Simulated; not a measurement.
Start of a relaxation of Ni-slab on cBN(111), H below, bare-slab (a run towards one local minimum of the spacing) (facing Ni atop B, held by symmetry; layers strained to one cell; started ferromagnetic):

```yaml
crystal:
  lattice:
    - [2.54673, 0.00000, 0.00000]
    - [-1.27336, 2.20553, 0.00000]
    - [0.00000, 0.00000, 32.05600]
  atoms:
    - { symbol: N, position: [0.33333, 0.66667, 0.31351] }
    - { symbol: B, position: [0.66667, 0.33333, 0.33003] }
    - { symbol: N, position: [0.66667, 0.33333, 0.37901] }
    - { symbol: B, position: [0.00000, 0.00000, 0.39552] }
    - { symbol: N, position: [0.00000, 0.00000, 0.44450] }
    - { symbol: B, position: [0.33333, 0.66667, 0.46102] }
    - { symbol: H, position: [0.33333, 0.66667, 0.28076] }
    - { symbol: Ni, position: [0.33333, 0.66667, 0.53121], spin: 0.7 }
    - { symbol: Ni, position: [0.66667, 0.33333, 0.59389], spin: 0.7 }
    - { symbol: Ni, position: [0.00000, 0.00000, 0.65656], spin: 0.7 }
    - { symbol: Ni, position: [0.33333, 0.66667, 0.71924], spin: 0.7 }
```

The numbers are results of PBE+D3(BJ) (plane waves to 420 eV, PAW), not measurements. No spin–orbit coupling. Its k-point mesh 18×18×1, Fermi–Dirac width 0.05 eV. A dipole correction is on.

Held fixed: the whole cell; x and y of atoms 10, 11 are held; free forces relaxed under 0.012 eV/Å.

What does it relax into, and how much energy is released?

The energy falls by 0.214 eV, and the end has space group P3m1, which the start had and the run cannot lower; the largest move of an atom within the cell is 0.248 Å (Ni11).

```yaml
crystal:
  lattice:
    - [2.54673, 0.00000, 0.00000]
    - [-1.27336, 2.20553, 0.00000]
    - [0.00000, 0.00000, 32.05600]
  atoms:
    - { symbol: N, position: [0.33333, 0.66667, 0.31760] }
    - { symbol: B, position: [0.66667, 0.33333, 0.33392] }
    - { symbol: N, position: [0.66667, 0.33333, 0.38159] }
    - { symbol: B, position: [0.00000, 0.00000, 0.39889] }
    - { symbol: N, position: [0.00000, 0.00000, 0.44668] }
    - { symbol: B, position: [0.33333, 0.66667, 0.46364] }
    - { symbol: H, position: [0.33333, 0.66667, 0.28519] }
    - { symbol: Ni, position: [0.33333, 0.66667, 0.52662], spin: 0.7 }
    - { symbol: Ni, position: [0.66667, 0.33333, 0.58914], spin: 0.7 }
    - { symbol: Ni, position: [0.00000, 0.00000, 0.65049], spin: 0.7 }
    - { symbol: Ni, position: [0.33333, 0.66667, 0.71150], spin: 0.7 }
```
